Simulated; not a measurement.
rock-salt MgO (1 1 1) on 4H silicon carbide (0 0 1) (film strained to the substrate, faces as cut)

A periodic stack without vacuum, rock-salt MgO (1 1 1) on 4H silicon carbide (0 0 1) (film strained to the substrate, faces as cut): substrate slab Si8C8, film Mg5O4, surface cells [[0, 1], [-1, 0]] and [[0, -1], [1, -1]], film strained by +2.9 and +2.9 %, faces Si/C and Mg/Mg as cut (like faces can put a slab off its formula).

The start was prepared with a machine-learned potential, and the result is one local minimum, with the in-plane cell held and forces under 0.04 eV/Å; the film can end far from its bulk form.

These are PBE (plane waves to 420 eV, PAW) values and carry that method's errors. No spin–orbit coupling; PBE gaps are too small against experiment. Its k-point mesh 9×9×1, Fermi–Dirac width 0.05 eV.

| Quantity | Result |
|---|---|
| interface area | 8.3 Å² |
| period | 32.82 Å |
| gaps between the outermost planes at the two interfaces | 1.42 and 2.03 Å |
| Mg–Si contacts across the interfaces within 1.22 times the sum of covalent radii | 3, mean 2.70 Å |
| C–Mg contacts across the interfaces within 1.22 times the sum of covalent radii | 3, mean 2.28 Å |
| two interfaces | unlike, so that offsets are their mean |
| spin-polarised check at this geometry | falls back to no moment |
| slope of the mean potential energy in the substrate | +7.9 MV/cm × e |

```xyz
25
Lattice="3.0941 0.0000 0.0063 1.5470 2.6796 -0.0051 -0.0629 0.1183 32.8172" Properties=species:S:1:pos:R:3 pbc="T T T"
Si     1.6858     2.6942     3.4536
Si     1.6739     2.7089     8.5221
Si     1.6796     0.9151     5.9944
Si     3.2369     1.7930     0.9435
C      1.6812     2.6997     5.3429
C      1.6696     2.7146    10.4086
C      1.6753     0.9207     7.8880
C      3.2343     1.7992     2.8313
Si     1.6629     2.7242    13.5880
Si     1.6519     2.7396    18.6777
Si     1.6575     0.9456    16.1272
Si     3.2153     1.8233    11.0609
C      1.6587     2.7299    15.4748
C      1.6488     2.7460    20.5377
C      1.6535     0.9514    18.0232
C      3.2112     1.8291    12.9541
Mg     3.1931     1.8561    21.9619
Mg     0.1067     0.0917    24.4087
Mg     1.6552     1.0001    26.8462
Mg     3.1955     1.9033    29.2841
Mg     0.0854     0.1201    31.7302
O      1.6570     0.9827    23.2919
O      3.2052     1.8907    25.7298
O      0.1048     0.1141    28.1665
O      1.6435     1.0141    30.5986
```
